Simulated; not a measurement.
PBE against r2SCAN: FeCo, isotropic strain +4.18 %

Base system: FeCo in the CsCl type structure (space group Pm-3m, No. 221; a = 2.844 Å; ferromagnetic; relaxed with 0.1 eV smearing).

(Cell as relaxed with PBE.)

Levels (PAW): PBE (420 eV, no SOC); r2SCAN (500 eV, without spin-orbit coupling).

Each level relaxes its own structure.

```json
[
 {"base": "volume per atom", "PBE": "11.51 Å³", "r2SCAN": "11.42 Å³"},
 {"base": "lattice parameter a", "PBE": "5.375 bohr", "r2SCAN": "5.362 bohr"},
 {"base": "band gap", "PBE": "zero", "r2SCAN": "zero"},
 {"base": "largest site moment", "PBE": "2.79 μB", "r2SCAN": "3.08 μB"}
]
```

Modification: an isotropic linear strain of +4.18 %; the atoms relax in the strained cell.

| quantity | PBE | r2SCAN |
|---|---|---|
| largest site moment | 2.95 μB | 3.21 μB |
| band gap | zero | zero |
| magnetic state | ferromagnetic | ferromagnetic |

PBE's largest site moment lies 0.26 μB below r2SCAN's; the two agree on the band gap and magnetic state. Neither level is exact; r2SCAN is the comparison here, not a measurement.

The magnetic state is the one reached from the starting moments; the real material's order can differ, and small cells can't hold many antiferromagnetic ones. Whether these cells are dynamically stable was not tested.
